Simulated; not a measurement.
We look at the energy of the reaction as written. Reaction: 9 cell B + Al (fcc) → cell A. The sign is products less reactants. Cell B has relaxed from zinc blende to nearly flat, graphite-like AlN layers, while the layers in cell A are buckled, so the energy holds this rearrangement of the film as well as the binding of the extra Al and is no plain adsorption energy.

Cell A: a slab of composition Al37N36 built on AlN (zinc blende, F-43m) (111), with 33 atoms on that crystal's sites, 73 atoms, hexagonal cell of 9.34 Å (75.6 Å²), symmetry P3m1 within 0.02 Å, 9.3 Å thick under 16 Å of vacuum, in-plane vectors held at the crystal's; planes from bottom to top: Al6N3 | Al3N6 | Al6N3 | Al3N6 | Al9N9 × 2 | Al; spin state with PBE: net moment 1.0 μB a cell, k-point mesh 3×3×1.
```
CELL_PARAMETERS angstrom
      9.34049     0.00000     0.00000
     -4.67025     8.08911     0.00000
      0.00000     0.00000    24.85785
ATOMIC_POSITIONS crystal
  N  0.00011 0.99989 0.64643
  Al 0.11460 0.22397 0.63201
  N  0.11597 0.22465 0.54951
  Al 0.99623 0.00377 0.52648
  N  0.99652 0.00348 0.44543
  Al 0.10970 0.22151 0.42158
  N  0.11348 0.22340 0.34176
  Al 0.00027 0.99973 0.32179
  N  0.00011 0.33355 0.64643
  Al 0.10794 0.54921 0.63983
  N  0.11281 0.55895 0.52562
  Al 0.99623 0.32579 0.52648
  N  0.99652 0.32638 0.44543
  Al 0.11241 0.55815 0.44665
  N  0.10978 0.55289 0.32316
  Al 0.00027 0.33387 0.32179
  N  0.00493 0.66913 0.62717
  Al 0.10794 0.89206 0.63983
  N  0.11281 0.88719 0.52562
  Al 0.00376 0.66855 0.54707
  N  0.00402 0.66868 0.42346
  Al 0.11241 0.88759 0.44665
  N  0.10978 0.89022 0.32316
  Al 0.01015 0.67174 0.34250
  N  0.33087 0.99507 0.62717
  Al 0.44647 0.22628 0.62120
  N  0.44635 0.22603 0.54398
  Al 0.33145 0.99624 0.54707
  N  0.33132 0.99598 0.42346
  Al 0.44543 0.22420 0.42092
  N  0.44603 0.22540 0.34132
  Al 0.32826 0.98985 0.34250
  N  0.34955 0.34144 0.65138
  Al 0.44647 0.55353 0.62120
  N  0.44635 0.55365 0.54398
  Al 0.33083 0.33208 0.52152
  N  0.33265 0.33299 0.44408
  Al 0.44543 0.55457 0.42092
  N  0.44603 0.55397 0.34132
  Al 0.33672 0.33502 0.32255
  N  0.33087 0.66913 0.62717
  Al 0.45079 0.89206 0.63983
  N  0.44105 0.88719 0.52562
  Al 0.33145 0.66855 0.54707
  N  0.33132 0.66868 0.42346
  Al 0.44185 0.88759 0.44665
  N  0.44711 0.89022 0.32316
  Al 0.32826 0.67174 0.34250
  N  0.66645 0.99989 0.64643
  Al 0.77603 0.22397 0.63201
  N  0.77535 0.22465 0.54951
  Al 0.67421 0.00377 0.52648
  N  0.67362 0.00348 0.44543
  Al 0.77849 0.22151 0.42158
  N  0.77660 0.22340 0.34176
  Al 0.66613 0.99973 0.32179
  N  0.65856 0.34144 0.65138
  Al 0.77372 0.55353 0.62120
  N  0.77397 0.55365 0.54398
  Al 0.66792 0.33208 0.52152
  N  0.66701 0.33299 0.44408
  Al 0.77580 0.55457 0.42092
  N  0.77460 0.55397 0.34132
  Al 0.66498 0.33502 0.32255
  N  0.65856 0.65045 0.65138
  Al 0.77603 0.88540 0.63201
  N  0.77535 0.88403 0.54951
  Al 0.66792 0.66917 0.52152
  N  0.66701 0.66735 0.44408
  Al 0.77849 0.89030 0.42158
  N  0.77660 0.88652 0.34176
  Al 0.66498 0.66328 0.32255
  Al 0.55556 0.44444 0.69793
```

Cell B: a slab of composition Al4N4 built on AlN (zinc blende, F-43m) (111), with 4 atoms on that crystal's sites, 8 atoms, hexagonal cell of 3.11 Å (8.4 Å²), symmetry P-3m1 within 0.02 Å, 6.8 Å thick under 17 Å of vacuum, in-plane vectors held at the crystal's; planes from bottom to top: AlN × 4; spin state with PBE: run without spin, k-point mesh 11×11×1.
```xyz
8
Lattice="3.1135 0.0000 0.0000 -1.5567 2.6964 0.0000 0.0000 0.0000 24.0996" Properties=species:S:1:pos:R:3 pbc="T T T"
N      0.0000     0.0000    15.4541
Al     0.0000     1.7976    15.3545
N      0.0000     1.7976    13.1715
Al     0.0000     0.0000    13.1910
N      0.0000     0.0000    10.9283
Al     0.0000     1.7976    10.9085
N      0.0000     1.7976     8.6459
Al     0.0000     0.0000     8.7449
```

Reference: Al (fcc, Fm-3m), 1 atom in the cell, k-point mesh 26×26×26 on the run's own vectors. Conventional cell: a = b = c = 4.042 Å, α = β = γ = 90.00°.

Computed with an electronic-structure code (plane waves, PAW), the program's default PAW set, cutoff 420 eV. The structures are at rest with PBE, within the held lattices. Neutral cells; Fermi-Dirac smearing of at most 0.10 eV in the solids, energies taken to zero width. Larger cells are relaxed from a start prepared with the learned potential CHGNet, on a coarser mesh till forces fall under 0.03 eV/Å, which some starts already meet. A dispersion term (D3(BJ), or D4 for r2SCAN) was computed beside these levels and is taken off wherever the name lacks it. Space groups of crystals are read within 0.01 Å. Nuclei at rest; no vibrational terms. The structures are the rest points that the relaxations reached, not proven lowest. No search over spin orders was made beyond those shown. Values are for these cell sizes. The cells' k-point meshes differ in density, so the last digit is unsettled. Cell A has symmetry P3m1 within 0.02 Å and got no random move, so less symmetric positions, which may lie lower, weren't tried. Cell B has symmetry P-3m1 within 0.02 Å and got no random move, so less symmetric positions, which may lie lower, weren't tried.

Predict the value from PBE.

-0.79 eV, for 9 cell B + Al (fcc) → cell A.

The program is a code for electronic structure.
